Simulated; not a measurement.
A structure of rock-salt TaN (1 1 1) on wurtzite AlN (0 0 1) (film strained to the substrate, started from cuts of the bulks and a machine-learned relaxation; slabs Al6N6 and N4Ta4, which can lie off the formulas) off equilibrium:

```yaml
crystal:
  lattice:
    - [3.13025, 0.00000, 0.07542]
    - [1.56513, 2.71088, 0.01293]
    - [0.88730, -0.68936, 25.97748]
  atoms:
    - { symbol: Al, position: [0.53495, 0.24272, 0.06372] }
    - { symbol: Al, position: [0.79636, 0.61248, 0.16099] }
    - { symbol: N, position: [0.47894, 0.27094, 0.13679] }
    - { symbol: N, position: [0.88549, 0.56719, 0.04094] }
    - { symbol: Al, position: [0.40378, 0.30877, 0.25744] }
    - { symbol: Al, position: [0.67822, 0.67294, 0.35362] }
    - { symbol: N, position: [0.35954, 0.33196, 0.33048] }
    - { symbol: N, position: [0.75243, 0.63414, 0.23367] }
    - { symbol: Al, position: [0.28689, 0.36968, 0.44966] }
    - { symbol: Al, position: [0.57139, 0.72971, 0.54606] }
    - { symbol: N, position: [0.25145, 0.38913, 0.52331] }
    - { symbol: N, position: [0.63450, 0.69555, 0.42714] }
    - { symbol: N, position: [0.55290, 0.74367, 0.61935] }
    - { symbol: N, position: [0.83833, 0.09028, 0.71329] }
    - { symbol: N, position: [0.10286, 0.44771, 0.81123] }
    - { symbol: N, position: [0.34429, 0.82998, 0.90967] }
    - { symbol: Ta, position: [0.19048, 0.44700, 0.66376] }
    - { symbol: Ta, position: [0.50120, 0.73225, 0.76225] }
    - { symbol: Ta, position: [0.70750, 0.13838, 0.86060] }
    - { symbol: Ta, position: [0.96715, 0.52373, 0.95468] }
```

These are PBE (plane waves to 420 eV, PAW) values and carry that method's errors. No spin–orbit coupling; the runs are not spin-polarised. Its k-point mesh 11×11×1, Fermi–Dirac width 0.05 eV.

Question: What forces act on the atoms (eV/Å, in the order given), and what is the pressure?

Answer: 
```
atom      Fx      Fy      Fz
----  ------  ------  ------
Al1    0.085  -0.051  -0.807
Al2    0.046  -0.026  -0.747
N3     0.016  -0.009   0.638
N4     0.059  -0.041  -0.898
Al5    0.018  -0.003  -0.467
Al6    0.007  -0.005  -0.080
N7    -0.004   0.001   0.231
N8    -0.012   0.010   0.577
Al9    0.038  -0.016   0.181
Al10   0.020  -0.002   0.047
N11    0.018   0.004  -0.039
N12    0.014  -0.005  -0.141
N13    0.079   0.213   0.512
N14    0.123   0.033  -0.207
N15   -0.110  -0.084   0.477
N16   -0.141   0.054  -0.491
Ta17  -0.286  -0.669   0.146
Ta18  -0.332   0.662  -1.245
Ta19   0.383   0.095   0.202
Ta20  -0.018  -0.159   2.110
```

Pressure: -0.56 GPa.
